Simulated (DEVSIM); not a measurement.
Device: TaN/Ta2O5/p-Si capacitor, at 400 K.

```csv
layer (left to right),material,thickness (nm),Na (cm⁻³)
1,Ta2O5,5.40,-
2,Si,3700,2.4e16
```

Metal gate on the left, work function 4.4 eV. Fixed charge at the semiconductor interface -1.5e11 cm⁻² (in units of +e); interface traps 2e12 cm⁻² eV⁻¹, uniform in energy, neutral level at 0.7 of the gap above the valence band.

Constants are typed, rounded textbook-type inputs, not results; the design itself was drawn at random and stands for no fabricated device. Values at 300 K; Nc and Nv go as T^1.5, mobilities as T to minus their exponent, the gap by Varshni's rule with the affinity fixed.

```tsv
parameter	Ta2O5	Si
gap (eV)	4.4	1.124
affinity (eV)	3.3	4.05
permittivity	24	11.7
Nc (cm⁻³)	-	2.86e19
Nv (cm⁻³)	-	3.1e19
Varshni α (eV/K)	-	0.000473
Varshni β (K)	-	636
```

DEVSIM, 1D Poisson equation in equilibrium, Boltzmann statistics, complete ionisation; no quantum confinement or tunnelling. Metal contacts follow the ideal Schottky-Mott rule: no Fermi-level pinning, no interface dipoles.

Task: Tabulate band edges, carrier densities and field at -0.1 V on the gate.

Result: Energies count from the Fermi level of the right contact; mesh points crowd at the junctions.

```tsv
x (μm)	Ec (eV)	Ev (eV)	n (cm⁻³)	p (cm⁻³)	field (V/cm)
0.000	1.200	-3.200	< 1e2	< 1e2	16000
0.001143	1.202	-3.198	< 1e2	< 1e2	16000
0.002878	1.205	-3.195	< 1e2	< 1e2	16000
0.004451	1.207	-3.193	< 1e2	< 1e2	16000
0.005924	0.461	-0.635	6.8e13	4.8e11	50000
0.007912	0.471	-0.625	5.1e13	6.4e11	49000
0.01198	0.491	-0.605	2.9e13	1.1e12	48000
0.02636	0.556	-0.540	4.3e12	7.4e12	43000
0.05086	0.649	-0.447	2.9e11	1.1e14	33000
0.1059	0.779	-0.317	6.7e9	4.8e15	14000
0.2258	0.833	-0.263	1.4e9	2.3e16	460
0.6163	0.835	-0.262	1.3e9	2.4e16	≈ 0
1.338	0.835	-0.262	1.3e9	2.4e16	≈ 0
2.515	0.835	-0.262	1.3e9	2.4e16	≈ 0
3.275	0.835	-0.262	1.3e9	2.4e16	≈ 0
3.509	0.835	-0.262	1.3e9	2.4e16	≈ 0
3.616	0.835	-0.262	1.3e9	2.4e16	≈ 0
3.665	0.835	-0.262	1.3e9	2.4e16	≈ 0
3.692	0.835	-0.262	1.3e9	2.4e16	≈ 0
3.700	0.835	-0.262	1.3e9	2.4e16	≈ 0
3.703	0.835	-0.262	1.3e9	2.4e16	≈ 0
3.705	0.835	-0.262	1.3e9	2.4e16	≈ 0
```
